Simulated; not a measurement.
A 48-atom cell of Ta on the Mo site in monolayer 1H MoS2, charge 0, off equilibrium (a step of a relaxation). All values below come from PBE, PAW (plane waves to 420 eV). 3×3×1 Γ-centred k-points, spin-polarised from a moment of 1 μB. The relaxation began from host sites, with small random moves.

```
48
Lattice="12.739 0.000 0.000 -6.369 11.032 0.000 0.000 0.000 20.000" Properties=species:S:1:pos:R:3 pbc="T T T"
Ta     0.001     1.796    10.042
S      1.587     0.924    11.503
S      1.609     0.948     8.487
Mo    -1.610     4.641     9.963
S     -0.050     3.649    11.547
S     -0.015     3.722     8.475
Mo    -3.178     7.349     9.999
S     -1.588     6.435    11.555
S     -1.584     6.433     8.434
Mo    -4.718    10.105    10.011
S     -3.177     9.199    11.563
S     -3.192     9.188     8.436
Mo     3.228     1.843     9.958
S      4.775     0.914    11.570
S      4.773     0.920     8.429
Mo     1.573     4.577     9.947
S      3.125     3.675    11.557
S      3.132     3.650     8.430
Mo     0.003     7.358    10.008
S      1.599     6.433    11.557
S      1.584     6.438     8.435
Mo    -1.596    10.108     9.993
S     -0.002     9.197    11.571
S     -0.002     9.200     8.443
Mo     6.362     1.834     9.997
S      7.955     0.924    11.560
S      7.968     0.914     8.441
Mo     4.771     4.593    10.005
S      6.368     3.686    11.560
S      6.375     3.672     8.442
Mo     3.182     7.346    10.000
S      4.781     6.443    11.562
S      4.782     6.433     8.445
Mo     1.599    10.107     9.999
S      3.189     9.190    11.556
S      3.192     9.193     8.432
Mo     9.564     1.780    10.008
S     11.094     0.945    11.550
S     11.141     0.924     8.378
Mo     7.957     4.592     9.993
S      9.585     3.710    11.603
S      9.574     3.642     8.481
Mo     6.366     7.355     9.992
S      7.967     6.436    11.556
S      7.958     6.427     8.439
Mo     4.826    10.089     9.975
S      6.425     9.198    11.584
S      6.388     9.143     8.411
```

Which atoms (counted from 1) feel the largest forces, and how much energy is released by the end of this relaxation?


| atom | Fx | Fy | Fz | size (eV/Å) |
|---|---|---|---|---|
| Ta1 | -0.86 | 0.91 | -1.51 | 1.97 |
| S2 | 1.20 | -0.34 | 1.38 | 1.86 |
| Mo16 | 0.17 | 0.87 | 1.59 | 1.82 |
| Mo37 | -0.78 | 1.30 | -0.28 | 1.54 |
| S38 | 0.28 | -1.17 | 0.71 | 1.40 |
Relaxation lowers the energy by 0.64 eV.
